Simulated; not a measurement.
The parent structure is LiH in the rock salt structure (space group Fm-3m, No. 225).

```xyz
2
Lattice="0.0000 2.0036 2.0036 2.0036 0.0000 2.0036 2.0036 2.0036 0.0000" Properties=species:S:1:pos:R:3 pbc="T T T"
H      0.0000     0.0000     0.0000
Li     2.0036     2.0036     2.0036
```

Cartesian axes are those of the cell as printed.

Level of theory: plane-wave PAW DFT at the PBE level (unnamed code 420 eV), no SOC.

Strains are applied to the cell and any free atomic positions relax; under biaxial strain the out-of-plane vector relaxes too.

One change was made to it. Results:

| quantity | base | after |
|---|---|---|
| band gap | 2.98 eV | 2.79 eV |
| energy relative to the base (free energy F) | 0 meV/atom | +1.4 meV/atom |
| shortest interatomic distance | 3.786 bohr | 3.764 bohr |

Problem. What was done to the base?
A. isotropic strain +3.85 %
B. strain tensor (xx, yy, zz, yz, xz, xy) = (+2.77, −1.25, −0.80, −1.21, +0.46, −1.02) %
C. strain tensor (xx, yy, zz, yz, xz, xy) = (−1.61, −1.77, +1.41, +0.62, +0.06, −0.91) %
D. biaxial strain +1.80 %, plane normal [001], relaxed out of plane

Solution. D, biaxial strain +1.80 %, plane normal [001], relaxed out of plane. For comparison, the band gap in the other runs: strain tensor (xx, yy, zz, yz, xz, xy) = (−1.61, −1.77, +1.41, +0.62, +0.06, −0.91) % gives 2.60 eV; strain tensor (xx, yy, zz, yz, xz, xy) = (+2.77, −1.25, −0.80, −1.21, +0.46, −1.02) % gives 2.55 eV; isotropic strain +3.85 % gives 3.06 eV.

Stability against distortions was not tested.
